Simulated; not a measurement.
Start of a relaxation of (MgSe)6/(ZnTe)6 wurtzite (0001) superlattice on ZnTe (MgSe and ZnTe held in this type, which need not be the stable form):

```
CELL_PARAMETERS angstrom
      4.35956     0.00000     0.00000
     -2.17978     3.77549     0.00000
      0.00000     0.00000    41.67114
ATOMIC_POSITIONS crystal
  Mg 0.33333 0.66667 0.00000
  Se 0.33333 0.66667 0.06061
  Mg 0.66667 0.33333 0.08060
  Se 0.66667 0.33333 0.14121
  Mg 0.33333 0.66667 0.16120
  Se 0.33333 0.66667 0.22181
  Mg 0.66667 0.33333 0.24180
  Se 0.66667 0.33333 0.30241
  Mg 0.33333 0.66667 0.32240
  Se 0.33333 0.66667 0.38302
  Mg 0.66667 0.33333 0.40300
  Se 0.66667 0.33333 0.46362
  Zn 0.33333 0.66667 0.48428
  Te 0.33333 0.66667 0.54900
  Zn 0.66667 0.33333 0.57035
  Te 0.66667 0.33333 0.63507
  Zn 0.33333 0.66667 0.65641
  Te 0.33333 0.66667 0.72114
  Zn 0.66667 0.33333 0.74248
  Te 0.66667 0.33333 0.80720
  Zn 0.33333 0.66667 0.82855
  Te 0.33333 0.66667 0.89327
  Zn 0.66667 0.33333 0.91461
  Te 0.66667 0.33333 0.97933
```

Method: PBE (plane waves to 420 eV, PAW). Spin–orbit coupling is left out. Its k-point mesh 6×6×1, Fermi–Dirac width 0.01 eV.

Held fixed: cell quantities a, b, angles; free forces relaxed under 0.02 eV/Å.

Task: What does it relax into, and how much energy is released?

Result: The energy falls by 0.229 eV, and the end has space group P3m1, which the start had and the run cannot lower.

```
CELL_PARAMETERS angstrom
      4.35956     0.00000     0.00000
     -2.17978     3.77549     0.00000
      0.00000     0.00000    41.84350
ATOMIC_POSITIONS crystal
  Mg 0.33333 0.66667 0.00197
  Se 0.33333 0.66667 0.06402
  Mg 0.66667 0.33333 0.08251
  Se 0.66667 0.33333 0.14448
  Mg 0.33333 0.66667 0.16291
  Se 0.33333 0.66667 0.22489
  Mg 0.66667 0.33333 0.24333
  Se 0.66667 0.33333 0.30531
  Mg 0.33333 0.66667 0.32376
  Se 0.33333 0.66667 0.38575
  Mg 0.66667 0.33333 0.40416
  Se 0.66667 0.33333 0.46655
  Zn 0.33333 0.66667 0.48310
  Te 0.33333 0.66667 0.54738
  Zn 0.66667 0.33333 0.56882
  Te 0.66667 0.33333 0.63303
  Zn 0.33333 0.66667 0.65458
  Te 0.33333 0.66667 0.71875
  Zn 0.66667 0.33333 0.74030
  Te 0.66667 0.33333 0.80447
  Zn 0.33333 0.66667 0.82600
  Te 0.33333 0.66667 0.89017
  Zn 0.66667 0.33333 0.91156
  Te 0.66667 0.33333 0.97560
```
